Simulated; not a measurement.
Unnamed-code run on NiPt (R3m, 2 atoms in the cell): self-consistent single point.

Computed with LDA (PW92), default PAW files made with PBE (plane waves; the unnamed code).

The change in words: lattice scaled by 0.98; basis.ecutwfc: 420 eV → 1010 eV. Reference geometry:
```
CELL_PARAMETERS angstrom
      1.34683     0.77759     4.20850
     -1.34683     0.77759     4.20850
      0.00000    -1.55519     4.20850
ATOMIC_POSITIONS crystal
  Ni 0.00396 0.00396 0.00396
  Pt 0.50000 0.50000 0.50000
```
Moments meant for the start (each program seeds them in its own way; μB, in the order of the atoms Ni Pt): 2.0 0.0.

Reference input (self-consistent single point, DFT, LDA (PW92), plane waves, default PAW files made with PBE): basis.ecutwfc = 420 eV; kpoints.mp_grid.grid = 10 10 10; hamiltonian.xc = lda; hamiltonian.pseudopotentials = {kind: paw} (the program's default PAW files); magnetization.spin_polarized = true; scf.occupations.method = fermi_dirac; scf.occupations.width = 0.1 eV. This run's input differs from it in these lines:

Unnamed-code input:
```diff
@@ -2,5 +2,5 @@
   lattice:
-    - [1.34683200, 0.77759300, 4.20849900]
-    - [-1.34683200, 0.77759300, 4.20849900]
-    - [0.00000000, -1.55518800, 4.20849900]
+    - [1.31989500, 0.76204100, 4.12432900]
+    - [-1.31989500, 0.76204100, 4.12432900]
+    - [0.00000000, -1.52408400, 4.12432900]
   atoms:
@@ -9,3 +9,3 @@
 basis:
-  ecutwfc: 420.0
+  ecutwfc: 1010.0
 kpoints:
```

The program printed (abridged):

```
SCF iter   1: F=—  HF=-18017.817639 eV  |F-HF|=—  |Δ(HF+E_count)|=         —  Δρ=1.56e-1 (↑1.27e-1 ↓1.56e-1)  dr2=6.50e0  dr2_m=3.67e0  M=0.659 μB ∫|m|=0.688 μB  β_m=0.30  ethr=3.10e-3  ⟨swp⟩=5.2  Hψ=20722  notcnv=0
Mixer restart at iter 1: flushing history
all-band conjugate gradients solve this SCF's bands
preconditioner: auto → none
   [... lines left out ...]
SCF iter  12: F=—  HF=-18018.437008 eV  |F-HF|=—  |Δ(HF+E_count)|=   7.70e-9  Δρ=4.28e-6 (↑1.76e-6 ↓4.28e-6)  dr2=1.61e-9  dr2_m=1.43e-9  M=0.772 μB ∫|m|=0.820 μB  β_m=0.81  ethr=1.46e-9  ⟨swp⟩=1.5  Hψ=5543  notcnv=0  defer=22
SCF iter  13: F=-18018.437008 eV  HF=-18018.437008 eV  |F-HF|=1.37e-8  |Δ(HF+E_count)|=   1.60e-9  Δρ=5.68e-6 (↑1.87e-6 ↓5.68e-6)  dr2=1.47e-8  dr2_m=1.36e-9  M=0.772 μB ∫|m|=0.820 μB  ethr=4.48e-12  ⟨swp⟩=2.0  Hψ=16046  notcnv=0
SCF 1 converged in 13 iterations: F = -18018.437008 eV  dr2 = 1.47e-8
Magnetization: 0.7715 μB (18.3858 up, 17.6142 down)
Absolute magnetization: 0.8204 μB (∫|ρ↑−ρ↓|, with the PAW one-centre terms)
Spin contamination: 0.0172 ħ² per cell (⟨S²⟩ above its minimum at these occupations)
Per-site moments (μB) at R_I (Å): [(0.6214292332848055, 1.0415664599146697), (0.16802057561230627, 1.0415664599146697)]
Free energy (F): -18018.437008 eV
Internal energy: -18018.330153 eV  (E = F + TS)
E sigma→0 (E₀):  -18018.383580 eV
Entropy (-TS):   -0.106855 eV (-53.428 meV/atom)
Fermi energy:    22.094074 eV
--- Forces (eV/Å), atoms counted from 1 ---
  atom   1  Ni     0.00000000     0.00000005    -0.65071585
  atom   2  Pt     0.00000000    -0.00000005     0.65071496
--- Stress (GPa, compression-positive) ---
        6.560627       0.000000       0.000000
        0.000000       6.560627       0.000000
       -0.000000       0.000000       5.166010
  P = ⅓ Tr σ = 6.0958 GPa (60.958 kbar)
  The stress holds the Pulay correction. Without it, at fixed plane waves, as pw.x and ABINIT print it: P = 6.0943 GPa
```

The run converged in 13 iterations. Against the reference run the free energy falls by 13.0 meV/atom, the pressure goes from -9.47 to 6.10 GPa, the largest force goes from 0.484 to 0.651 eV/Å and the size of the net moment goes from 0.44 to 0.39 μB/atom.

The starting cell comes from a database of computed structures (which also holds hypothetical and non-ambient phases and stackings), without a prior relaxation at this level. Its lattice was rescaled by up to half a per cent. One atom was moved a little off its site on purpose. For this run, on top of that: lattice scaled by 0.98. With one magnetic atom in the cell only a parallel order is possible. The unnamed code's pressure includes its estimate of the finite-basis (Pulay) stress.

Cost on one core of a shared machine: roughly 60 s.
